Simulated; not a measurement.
Abridged output:

```
Relaxation: its limit of steps is 50 (relax.max_steps)
Pseudopotential: Lu, paw, valence charge 25
Crystal: 2 atoms, lattice volume = 58.361 Å³
Basis set: ecut = 420 eV, 1113 PW (Γ), exchange–correlation on 48×48×80 points (8 copies of the dense FFT grid, shifted against one another)
Bands: 31, of which v1, the nominal top of the filled ones, is band 25 counted from 1 (24 counted from 0)
Symmetry: 4 space group operations
k-points: 1050 of 3971
Functional: x = pbe(κ = 0.804, μ = 0.2195149727645171), c = pbe(β = 0.06672455060314922)
SCF iter   1: F=—  HF=-29464.912964 eV  |F-HF|=—  |Δ(HF+E_count)|=         —  Δρ=1.87e-3  dr2=1.39e-3  ethr=1.77e-3  ⟨swp⟩=5.1  Hψ=138346  notcnv=0
SCF iter   2: F=—  HF=-29464.907148 eV  |F-HF|=—  |Δ(HF+E_count)|=   5.82e-3  Δρ=1.86e-3  dr2=1.62e-3  ethr=2.77e-6  ⟨swp⟩=3.5  Hψ=97906  notcnv=0
SCF 1 converged in 10 iterations: F = -29464.905367 eV  dr2 = 6.63e-12
relax step   1: F+E_penalty+E_count = -29464.90536715 eV  Δ(F+E_penalty+E_count) = +0.000e0 eV  max|allowed force component| = 8.900e-4 eV/Å  Δτ_max = 0.0000 Å  (10 SCF iters, accepted)
SCF converged after 10 iterations
Free energy (F): -29464.905367 eV
Internal energy: -29464.797506 eV  (E = F + TS)
E sigma→0 (E₀):  -29464.851437 eV
Entropy (-TS):   -0.107861 eV (-53.931 meV/atom)
Fermi energy:    13.681924 eV
--- Forces (eV/Å), atoms counted from 1 ---
  atom   1  Lu    -0.00000000    -0.00088999     0.00000000
  atom   2  Lu     0.00000000     0.00088999    -0.00000000
--- Stress (GPa, compression-positive) ---
        0.002426      -0.000000      -0.349451
       -0.000000       0.001357       0.000000
       -0.349451       0.000000       0.010773
  P = ⅓ Tr σ = 0.0049 GPa (0.049 kbar)
--- Relaxed structure (1 steps of the walk, 1 accepted, 0 SCFs on fresh bases) ---
  atoms:
    - { symbol: Lu, position: [0.66666666665, 0.3333333333, 0.7500000000000001] }
    - { symbol: Lu, position: [0.3333333333499999, 0.6666666667, 0.24999999999999997] }
```

Q: What was computed, and what are the main results?

A: Lu, 2 atoms in the cell, with PBE, PAW, 420 eV (no SOC). The last SCF converged to F = -29464.905367 eV, or -14732.4527 eV per atom, at a pressure of 0.00 GPa. The total energy compares only with runs of the same code, potentials and settings.

The cells carry an imposed strain or load. No phonon test of stability was made. The cell was made from Lu in the hcp (Mg type) structure (space group P6_3/mmc, No. 194) by this change: tensor shear ε_xz = +0.57 %.

Keys are those of the program.
